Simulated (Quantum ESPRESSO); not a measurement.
# A self-consistent single point of ZrAlCo4 (F-43m, 6 atoms in the cell) with Quantum ESPRESSO

Computed with PBEsol, PSlibrary ultrasoft (PBE) pseudopotentials (plane waves; Quantum ESPRESSO).

Input:

```fortran
&control
   calculation = 'scf'
   prefix = 'scf'
   outdir = './work'
   pseudo_dir = './'
   verbosity = 'high'
   tprnfor = .true.
   tstress = .true.
/
&system
   ibrav = 0
   nat = 6
   ntyp = 3
   ecutwfc = 55
   ecutrho = 330
   occupations = 'smearing'
   smearing = 'gauss'
   degauss = 0.0036749
   nspin = 2
   starting_magnetization(3) = 0.333
   input_dft = 'pbesol'
/
&electrons
   conv_thr = 1.0d-10
   mixing_beta = 0.4
/
ATOMIC_SPECIES
Zr    91.2240  Zr.pbe-spn-rrkjus_psl.1.0.0.UPF
Al    26.9815  Al.pbe-n-rrkjus_psl.1.0.0.UPF
Co    58.9332  Co.pbe-n-rrkjus_psl.1.0.0.UPF
ATOMIC_POSITIONS crystal
Zr    0.0000000000    0.0000000000    0.0000000000
Al    0.7500000000    0.7500000000    0.7500000000
Co    0.3766900000    0.3766900000    0.3766900000
Co    0.8699300000    0.3766900000    0.3766900000
Co    0.3766900000    0.3766900000    0.8699300000
Co    0.3766900000    0.8699300000    0.3766900000
K_POINTS automatic
7 7 7  0 0 0
CELL_PARAMETERS angstrom
   0.0000000000     3.3786050000     3.3786050000
   3.3786050000     0.0000000000     3.3786050000
   3.3786050000     3.3786050000     0.0000000000
```

Output (repeated stretches shortened):

```
     file Zr.pbe-spn-rrkjus_psl.1.0.0.UPF: wavefunction(s)  4S renormalized
     file Co.pbe-n-rrkjus_psl.1.0.0.UPF: wavefunction(s)  3D renormalized

     Message from routine setup:
     using ibrav=0 with symmetry is DISCOURAGED, use correct ibrav instead
     G-vector sticks info
     --------------------
     sticks:   dense  smooth     PW     G-vecs:    dense   smooth      PW
     Sum        1843    1237    361                52393    28763    4573

     bravais-lattice index     =            0
     lattice parameter (alat)  =       9.0292  a.u.
     unit-cell volume          =     520.5217 (a.u.)^3
     number of atoms/cell      =            6
     number of atomic types    =            3
     number of electrons       =        51.00
     number of Kohn-Sham states=           31
     kinetic-energy cutoff     =      55.0000  Ry
     charge density cutoff     =     330.0000  Ry
     scf convergence threshold =      1.0E-10
     mixing beta               =       0.4000
     number of iterations used =            8  plain     mixing
     Exchange-correlation= PBESOL
                           (   1   4  10   8   0   0   0)

     crystal axes: (cart. coord. in units of alat)
               a(1) = (   0.000000   0.707107   0.707107 )
               a(2) = (   0.707107   0.000000   0.707107 )
               a(3) = (   0.707107   0.707107   0.000000 )

     reciprocal axes: (cart. coord. in units 2 pi/alat)
               b(1) = ( -0.707107  0.707107  0.707107 )
               b(2) = (  0.707107 -0.707107  0.707107 )
               b(3) = (  0.707107  0.707107 -0.707107 )

     ./Zr.pbe-spn-rrkjus_psl.1.0.0.UPF
     Pseudo is Ultrasoft + core correction, Zval = 12.0
     Using radial grid of 1225 points,  6 beta functions with:
     Q(r) pseudized with 0 coefficients

     ./Al.pbe-n-rrkjus_psl.1.0.0.UPF
     Pseudo is Ultrasoft + core correction, Zval =  3.0
   [... lines left out ...]
         6        Co     tau(   6) = (   0.8814935   0.5327201   0.8814935  )

   Crystallographic axes

     site n.     atom                  positions (cryst. coord.)
         1        Zr     tau(   1) = (  0.0000000  0.0000000  0.0000000  )
         2        Al     tau(   2) = (  0.7500000  0.7500000  0.7500000  )
         3        Co     tau(   3) = (  0.3766900  0.3766900  0.3766900  )
         4        Co     tau(   4) = (  0.8699300  0.3766900  0.3766900  )
         5        Co     tau(   5) = (  0.3766900  0.3766900  0.8699300  )
         6        Co     tau(   6) = (  0.3766900  0.8699300  0.3766900  )

     number of k points=    20  Gaussian smearing, width (Ry)=  0.0037
                       cart. coord. in units 2pi/alat
        k(    1) = (   0.0000000   0.0000000   0.0000000), wk =   0.0029155
        k(    2) = (   0.1010153   0.1010153  -0.1010153), wk =   0.0233236
        k(    3) = (   0.2020305   0.2020305  -0.2020305), wk =   0.0233236
   [... 17 lines left out ...]

     Dense  grid:    52393 G-vectors     FFT dimensions: (  54,  54,  54)

     Smooth grid:    28763 G-vectors     FFT dimensions: (  45,  45,  45)

     Initial potential from superposition of free atoms

     starting charge      50.9946, renormalised to      51.0000
     Self-consistent Calculation

     iteration #  1     ecut=    55.00 Ry     beta= 0.40
     Davidson diagonalization with overlap

---- Real-time Memory Report at c_bands before calling an iterative solver
           224 MiB given to the printing process from OS
           126 MiB allocation reported by mallinfo(arena+hblkhd)
------------------
     ethr =  1.00E-02,  avg # of iterations =  2.0

     Threshold (ethr) on eigenvalues was too large:
     Diagonalizing with lowered threshold

     Davidson diagonalization with overlap

---- Real-time Memory Report at c_bands before calling an iterative solver
           307 MiB given to the printing process from OS
           142 MiB allocation reported by mallinfo(arena+hblkhd)
------------------
     ethr =  9.45E-04,  avg # of iterations =  1.9

     total energy              =    -407.52032278 Ry
     estimated scf accuracy    <       0.45550157 Ry

     total magnetization       =     5.79 Bohr mag/cell
     absolute magnetization    =     6.19 Bohr mag/cell

   [... lines left out ...]
------------------
     ethr =  1.16E-12,  avg # of iterations =  5.4

     total energy              =    -407.69941946 Ry
     estimated scf accuracy    <          4.2E-10 Ry

     total magnetization       =     3.28 Bohr mag/cell
     absolute magnetization    =     4.22 Bohr mag/cell

     iteration # 23     ecut=    55.00 Ry     beta= 0.40
     Davidson diagonalization with overlap

---- Real-time Memory Report at c_bands before calling an iterative solver
           345 MiB given to the printing process from OS
           177 MiB allocation reported by mallinfo(arena+hblkhd)
------------------
     ethr =  8.32E-13,  avg # of iterations =  1.6

     Magnetic moment per site  (integrated on atomic sphere of radius R)
     atom   1 (R=0.242)  charge=  9.5533  magn= -0.1839
     atom   2 (R=0.242)  charge=  1.6272  magn= -0.0329
     atom   3 (R=0.203)  charge=  7.3868  magn=  0.9324
     atom   4 (R=0.203)  charge=  7.3868  magn=  0.9324
     atom   5 (R=0.203)  charge=  7.3868  magn=  0.9324
     atom   6 (R=0.203)  charge=  7.3868  magn=  0.9324
     End of self-consistent calculation

 ------ SPIN UP ------------

          k = 0.0000 0.0000 0.0000 (  3647 PWs)   bands (ev):

   -34.5238 -12.6696 -12.6696 -12.6696   4.6567   8.5242   9.5652   9.5652
     9.5652   9.9455   9.9455   9.9455  10.6592  10.6592  12.4956  12.4956
    12.4956  12.5338  12.5338  12.7201  12.7201  12.7201  12.9923  12.9923
    12.9923  13.7499  13.7499  13.9909  13.9909  13.9909  14.2433

     occupation numbers
     1.0000   1.0000   1.0000   1.0000   1.0000   1.0000   1.0000   1.0000
     1.0000   1.0000   1.0000   1.0000   1.0000   1.0000   1.0000   1.0000
     1.0000   1.0000   1.0000   1.0000   1.0000   1.0000   1.0000   1.0000
     1.0000   0.8694   0.8694   0.0000   0.0000   0.0000   0.0000

          k = 0.1010 0.1010-0.1010 (  3605 PWs)   bands (ev):

   -34.5237 -12.6738 -12.6698 -12.6698   4.8862   8.5501   9.4156   9.5841
     9.5841   9.9645  10.0752  10.0752  10.7097  10.7097  12.1867  12.2415
    12.2415  12.3438  12.3438  12.6994  12.6994  12.7103  12.7369  12.8744
    12.8744  13.7526  13.7526  13.9908  14.2473  14.5144  14.5144

     occupation numbers
     1.0000   1.0000   1.0000   1.0000   1.0000   1.0000   1.0000   1.0000
     1.0000   1.0000   1.0000   1.0000   1.0000   1.0000   1.0000   1.0000
     1.0000   1.0000   1.0000   1.0000   1.0000   1.0000   1.0000   1.0000
     1.0000   0.8527   0.8527   0.0000   0.0000   0.0000   0.0000

   [... 18 blocks of this kind left out ...]

 ------ SPIN DOWN ----------

          k = 0.0000 0.0000 0.0000 (  3647 PWs)   bands (ev):

   -34.6438 -12.8120 -12.8120 -12.8120   4.6469   9.1366  10.0148  10.0148
    10.0148  10.5285  10.5285  10.5285  11.4136  11.4136  12.9439  12.9439
    12.9439  13.0435  13.0435  13.7141  13.7141  13.7141  13.7293  13.7293
    13.7293  14.1812  14.1812  14.3308  15.0336  15.0336  15.0336

     occupation numbers
     1.0000   1.0000   1.0000   1.0000   1.0000   1.0000   1.0000   1.0000
     1.0000   1.0000   1.0000   1.0000   1.0000   1.0000   1.0000   1.0000
     1.0000   1.0000   1.0000   0.9837   0.9837   0.9837   0.9559   0.9559
     0.9559   0.0000   0.0000   0.0000   0.0000   0.0000   0.0000

   [... lines left out ...]
     the Fermi energy is    13.7896 ev
!    total energy              =    -407.69941946 Ry
   [... lines left out ...]
     internal energy E=F+TS    =    -407.69869304 Ry

     The total energy is F=E-TS. E is the sum of the following terms:
     one-electron contribution =     -49.66787513 Ry
     hartree contribution      =      82.45231993 Ry
     xc contribution           =    -149.70796069 Ry
     ewald contribution        =    -290.77517714 Ry

     total magnetization       =     3.28 Bohr mag/cell
     absolute magnetization    =     4.22 Bohr mag/cell

     convergence has been achieved in  23 iterations

     Forces acting on atoms (cartesian axes, Ry/au):

     atom    1 type  1   force =     0.00000000   -0.00000000   -0.00000000
     atom    2 type  2   force =     0.00000000   -0.00000000    0.00000000
     atom    3 type  3   force =    -0.00482554   -0.00482554   -0.00482554
     atom    4 type  3   force =    -0.00482554    0.00482554    0.00482554
     atom    5 type  3   force =     0.00482554    0.00482554   -0.00482554
     atom    6 type  3   force =     0.00482554   -0.00482554    0.00482554

     Total force =     0.016716     Total SCF correction =     0.000003

          total   stress  (Ry/bohr**3)                   (kbar)     P=      -63.42
  -0.00043113  -0.00000000  -0.00000000          -63.42       -0.00       -0.00
  -0.00000000  -0.00043113  -0.00000000           -0.00      -63.42       -0.00
  -0.00000000  -0.00000000  -0.00043113           -0.00       -0.00      -63.42

   JOB DONE.
```

The run converged in 23 iterations.

The starting cell comes from a database of computed structures (which also holds hypothetical and non-ambient phases and stackings), without a prior relaxation at this level. The magnetic order is the one reached from the typed start; others were not searched systematically. With a pressure of about -6 GPa the cell is away from its equilibrium volume at this level.

Cost on one core of a shared machine: roughly 6 min.
